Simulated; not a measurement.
Candidates (primitive cells; geometry: relaxed with this functional, without spin-orbit coupling):
A. AuAl2 (Fm-3m), a = b = c = 4.245 Å, α = β = γ = 60.00°
B. IrSn₂ (Fm-3m), a = 4.488 Å, b = 4.488 Å, c = 4.488 Å, α = 60.00°, β = 60.00°, γ = 60.00°
C. LuH₂ (Fm-3m), a = b = c = 3.5061 Å, α = β = γ = 60.00°

**Question.** Put the candidates in order of mean free path at 300 K, highest first, for the program with PBEsol, DFPT electron-phonon coupling, linearised Boltzmann equation.

**Answer.** A (18.6 nm), C (11.9 nm), B (8.1 nm)

Metals; harmonic phonons alone scatter; means over directions. The mean free path is weighted by the current that each state carries. Halving the electron mesh moves these values by up to 4 %; q meshes are mostly untested. Some of the runs warned that the eigensolver left states short of its tolerance. Spin-orbit coupling is left out.

Formula and space group known from diffraction (Crystallography Open Database), not checked to be the room-temperature form: IrSn2 (Fm-3m), LuH2 (Fm-3m). The missing spin-orbit coupling matters most for AuAl2 (Fm-3m), IrSn2 (Fm-3m), LuH2 (Fm-3m).
